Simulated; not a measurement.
**FeS2 under a change: pressure 1.5 GPa**

The parent structure is FeS2 (space group Pnnm, No. 58; a = 4.4309 Å, b = 5.4005 Å, c = 3.3793 Å; non-magnetic).

It is then changed as follows: a hydrostatic pressure of 1.5 GPa.

All numbers come from r2SCAN/PAW, without spin-orbit coupling. Γ-centred 8×6×10 mesh, Fermi–Dirac width 0.05 eV.

```csv
quantity,base,changed,shift
volume per atom,13.48 Å³,13.35 Å³,-0.13 Å³
density,4.93 g/cm³,4.97 g/cm³,+0.047 g/cm³
shortest interatomic distance,2.216 Å,2.210 Å,-0.006 Å
enthalpy H = E + PV relative to the base's energy,–,+0.13 eV/atom,–
band gap,1.35 eV,1.37 eV,+0.02 eV
gap character,"indirect, Γ–X (89 % along) → T","indirect, Γ–X (89 % along) → T",–
width of the top valence band,0.90 eV,0.93 eV,+0.03 eV
```

Final structure:

```xyz
6
Lattice="4.4166 0.0000 0.0000 0.0000 5.3845 0.0000 0.0000 0.0000 3.3682" Properties=species:S:1:pos:R:3 pbc="T T T"
Fe     0.0000     0.0000     0.0000
Fe     2.2083     2.6923     1.6841
S      0.8874     2.0339     0.0000
S      3.0958     0.6584     1.6841
S      1.3209     4.7262     1.6841
S      3.5292     3.3507     0.0000
```

Load acts through the strain it causes; cell and atoms are relaxed under it. Whether these cells are dynamically stable was not tested. Seeded moments were not kept for the base. The final runs are not spin-polarised.
